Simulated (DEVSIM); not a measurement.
Device: In0.49Ga0.51P p-i-n diode, at 300 K.

| layer (left to right) | material | thickness (μm) | Nd (cm⁻³) | Na (cm⁻³) | τn (s) | τp (s) |
|---|---|---|---|---|---|---|
| 1 | In0.49Ga0.51P | 0.130 | - | 2.3e17 | 5.1e-9 | 5.1e-9 |
| 2 | In0.49Ga0.51P | 0.800 | 5.6e12 | - | 5.1e-9 | 5.1e-9 |
| 3 | In0.49Ga0.51P | 0.550 | 1.6e17 | - | 5.1e-9 | 5.1e-9 |

Left contact: ohmic. Right contact: ohmic. Voltage is applied to the left contact. Recombination: SRH at mid-gap, radiative, Auger. Mobility is μmin + (μ − μmin)/(1 + (N/Nref)^α).

Constants are typed, rounded textbook-type inputs, not results; the design itself was drawn at random and stands for no fabricated device. Values at 300 K.

| parameter | In0.49Ga0.51P |
|---|---|
| gap (eV) | 1.89 |
| affinity (eV) | 4 |
| permittivity | 11.8 |
| Nc (cm⁻³) | 9e17 |
| Nv (cm⁻³) | 1.3e19 |
| μn (cm²/Vs) | 1500 |
| μp (cm²/Vs) | 80 |
| μn,min | 400 |
| μp,min | 15 |
| Nref,n | 2e16 |
| Nref,p | 1.5e17 |
| αn | 0.7 |
| αp | 0.8 |
| B (cm³/s) | 1e-10 |
| Cn (cm⁶/s) | 3e-30 |
| Cp (cm⁶/s) | 3e-30 |

Simulated with DEVSIM: 1D drift-diffusion, Boltzmann statistics, complete ionisation; no tunnelling, impact ionisation, image-force lowering or self-heating.

Task: Tabulate band edges, carrier densities and field at -10.0 V on the left contact.

Result: Energies count from the Fermi level of the right contact; mesh points crowd at the junctions.

```json
[
 {"x (μm)": "0.000", "Ec (eV)": "11.786", "Ev (eV)": "9.896", "n (cm⁻³)": "< 1e2", "p (cm⁻³)": "2.3e17", "field (V/cm)": "≈ 0"},
 {"x (μm)": "0.01948", "Ec (eV)": "11.786", "Ev (eV)": "9.896", "n (cm⁻³)": "< 1e2", "p (cm⁻³)": "2.3e17", "field (V/cm)": "≈ 0"},
 {"x (μm)": "0.04649", "Ec (eV)": "11.786", "Ev (eV)": "9.896", "n (cm⁻³)": "< 1e2", "p (cm⁻³)": "2.3e17", "field (V/cm)": "-120"},
 {"x (μm)": "0.08407", "Ec (eV)": "11.778", "Ev (eV)": "9.888", "n (cm⁻³)": "< 1e2", "p (cm⁻³)": "1.7e17", "field (V/cm)": "-8600"},
 {"x (μm)": "0.1178", "Ec (eV)": "11.629", "Ev (eV)": "9.739", "n (cm⁻³)": "< 1e2", "p (cm⁻³)": "5.3e14", "field (V/cm)": "-96000"},
 {"x (μm)": "0.1354", "Ec (eV)": "11.411", "Ev (eV)": "9.521", "n (cm⁻³)": "< 1e2", "p (cm⁻³)": "1.2e11", "field (V/cm)": "-140000"},
 {"x (μm)": "0.1616", "Ec (eV)": "11.049", "Ev (eV)": "9.159", "n (cm⁻³)": "< 1e2", "p (cm⁻³)": "96000", "field (V/cm)": "-140000"},
 {"x (μm)": "0.2276", "Ec (eV)": "10.139", "Ev (eV)": "8.249", "n (cm⁻³)": "< 1e2", "p (cm⁻³)": "< 1e2", "field (V/cm)": "-140000"},
 {"x (μm)": "0.3318", "Ec (eV)": "8.702", "Ev (eV)": "6.812", "n (cm⁻³)": "< 1e2", "p (cm⁻³)": "< 1e2", "field (V/cm)": "-140000"},
 {"x (μm)": "0.5084", "Ec (eV)": "6.266", "Ev (eV)": "4.377", "n (cm⁻³)": "< 1e2", "p (cm⁻³)": "< 1e2", "field (V/cm)": "-140000"},
 {"x (μm)": "0.7067", "Ec (eV)": "3.533", "Ev (eV)": "1.643", "n (cm⁻³)": "< 1e2", "p (cm⁻³)": "< 1e2", "field (V/cm)": "-140000"},
 {"x (μm)": "0.8443", "Ec (eV)": "1.637", "Ev (eV)": "-0.253", "n (cm⁻³)": "< 1e2", "p (cm⁻³)": "< 1e2", "field (V/cm)": "-140000"},
 {"x (μm)": "0.8930", "Ec (eV)": "0.966", "Ev (eV)": "-0.924", "n (cm⁻³)": "< 1e2", "p (cm⁻³)": "< 1e2", "field (V/cm)": "-140000"},
 {"x (μm)": "0.9217", "Ec (eV)": "0.570", "Ev (eV)": "-1.320", "n (cm⁻³)": "2.4e8", "p (cm⁻³)": "< 1e2", "field (V/cm)": "-140000"},
 {"x (μm)": "0.9464", "Ec (eV)": "0.263", "Ev (eV)": "-1.627", "n (cm⁻³)": "3.5e13", "p (cm⁻³)": "< 1e2", "field (V/cm)": "-97000"},
 {"x (μm)": "0.9784", "Ec (eV)": "0.074", "Ev (eV)": "-1.816", "n (cm⁻³)": "5.1e16", "p (cm⁻³)": "< 1e2", "field (V/cm)": "-24000"},
 {"x (μm)": "1.039", "Ec (eV)": "0.045", "Ev (eV)": "-1.845", "n (cm⁻³)": "1.6e17", "p (cm⁻³)": "< 1e2", "field (V/cm)": "-99"},
 {"x (μm)": "1.140", "Ec (eV)": "0.045", "Ev (eV)": "-1.845", "n (cm⁻³)": "1.6e17", "p (cm⁻³)": "< 1e2", "field (V/cm)": "≈ 0"},
 {"x (μm)": "1.327", "Ec (eV)": "0.045", "Ev (eV)": "-1.845", "n (cm⁻³)": "1.6e17", "p (cm⁻³)": "< 1e2", "field (V/cm)": "≈ 0"},
 {"x (μm)": "1.408", "Ec (eV)": "0.045", "Ev (eV)": "-1.845", "n (cm⁻³)": "1.6e17", "p (cm⁻³)": "< 1e2", "field (V/cm)": "≈ 0"},
 {"x (μm)": "1.450", "Ec (eV)": "0.045", "Ev (eV)": "-1.845", "n (cm⁻³)": "1.6e17", "p (cm⁻³)": "< 1e2", "field (V/cm)": "≈ 0"},
 {"x (μm)": "1.480", "Ec (eV)": "0.045", "Ev (eV)": "-1.845", "n (cm⁻³)": "1.6e17", "p (cm⁻³)": "< 1e2", "field (V/cm)": "≈ 0"}
]
```
